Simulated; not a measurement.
Zinc-blende NaCl (model structure): properties by level of theory

| level (code) | lattice parameter a (Å) | formation enthalpy (eV/atom) |
|---|---|---|
| LDA | 6.029 | -1.847 |
| PBE-D3(BJ) | 6.143 | -1.847 |
| PBE-D4 | 6.165 | -1.885 |
| rVV10 | 6.158 | -1.898 |

At PBE-D4, an interatomic distance in a relaxed geometry behind the row lies near a switch of the dispersion term, which can move the cell. Formation enthalpies are static-lattice 0 K values relative to bcc Na and Cl₂ gas, with no zero-point or thermal term.

The program's density-functional and Hartree–Fock values are scalar-relativistic unless marked +SOC, with PAW data made under PBE.

A model structure was made by putting elements into a prototype or built by hand; it is no filed structure, need not be a known phase, and can be a saddle point held by its symmetry.

The program is an electronic-structure code.
